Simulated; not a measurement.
Base system: KF in the rock salt structure (space group Fm-3m, No. 225; a = 5.3068 Å). Axes: x, y, z lie along the cube axes.

Structures relaxed with plane-wave PAW DFT at the PBEsol level (unnamed code 420 eV), no spin-orbit coupling.

Base:

Simulated powder pattern, Cu Kα, λ = 1.54184 Å (kinematic, ideal powder, no thermal factors, no anomalous dispersion; the 8 strongest lines at most, above 2 %, up to 2θ = 90°):

```tsv
2θ (°)	I/Imax (%)	hkl
29.15	23	(111)
33.78	100	(200)
48.52	61	(220)
57.61	9.3	(311)
60.43	19	(222)
71.05	7.9	(400)
78.58	4.0	(331)
81.03	21	(420)
```

Perturbation: biaxial strain −0.83 %, plane normal [111], relaxed out of plane (Cartesian); in-plane vectors clamped, the third vector and the atoms free.

After the change:

Simulated powder pattern, Cu Kα, λ = 1.54184 Å (kinematic, ideal powder, no thermal factors, no anomalous dispersion; the 8 strongest lines at most, above 2 %, up to 2θ = 90°):

| 2θ (°) | d (Å) | I/Imax (%) | hkl |
|---|---|---|---|
| 29.34 | 3.044 | 17 | (1 1 -1) |
| 33.89 | 2.645 | 100 | (200) |
| 48.41 | 1.880 | 31 | (220) |
| 48.95 | 1.861 | 30 | (2 0 -2) |
| 60.87 | 1.522 | 14 | (2 2 -2) |
| 71.31 | 1.323 | 7.9 | (400) |
| 80.93 | 1.188 | 11 | (420) |
| 81.75 | 1.178 | 10 | (4 0 -2) |

The indices refer to the base's conventional cell; one index is shown for lines that coincide. The space group is now R-3m (No. 166).

No phonon test of stability was made.
